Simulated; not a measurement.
For CaScHO2 (model structure, started from the SrVO2H type, P4/mmm, No. 123, 5 atoms in the cell), LDA (PAW) gives:

| Quantity | Value |
|---|---|
| lattice constant a | 4.006 Å |
| c axis length | 3.650 Å |
| bulk modulus | 123 GPa |
| cohesive energy | 6.08 eV/atom |
| band gap | 1.84 eV |

Question: What does PBE (PAW) give for the same quantities?

Answer: 
- lattice constant a: 4.091 Å (increases by 2.1 %)
- lattice parameter c: 3.743 Å (goes up by 2.5 %)
- bulk modulus: 106 GPa (falls by 14 %)
- cohesive energy: 5.26 eV/atom (drops by 0.82 eV/atom)
- band gap: 2.23 eV (increases by 0.39 eV)

Changes are worked out from the printed values.

Unless a cell is named, each level is at its own relaxed cell (LDA 11.71, PBE 12.53 Å³/atom).

Density-functional gaps are differences of (generalised) Kohn–Sham levels.

Caveats: the bulk modulus is −V dP/dV from two relaxed cells at ±2 % in volume (LDA, PBE). The LDA cohesive energy is taken against a Sc atom set to three unpaired electrons, whereas the real atom's ground state has one, so it and its change to PBE depend on that choice. The program's density-functional and Hartree–Fock values are scalar-relativistic unless marked +SOC, with PAW data made under PBE.

A model structure was made by putting elements into a prototype or built by hand; it is no filed structure, need not be a known phase, and can be a saddle point held by its symmetry.
